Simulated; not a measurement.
Take Li2Se in the anti-fluorite structure (space group Fm-3m, No. 225; a = 6.006 Å) as the base. Axes: x, y, z lie along the cube axes.

Calculations: PBE/PAW, scalar-relativistic without spin-orbit coupling.

It is then changed as follows: uniaxial strain ε_zz = −2.50 %, all other strain components held at zero; the atoms relax in the strained cell.

Q: What does the calculation give for the stress and energy relative to the base after the change?

A: The stress (xx, yy, zz, yz, xz, xy; compression positive) comes out as (0.48, 0.48, 1.73, 0.00, 0.00, 0.00) GPa; the energy goes up by 2.4 meV/atom.

No phonon test of stability was made.
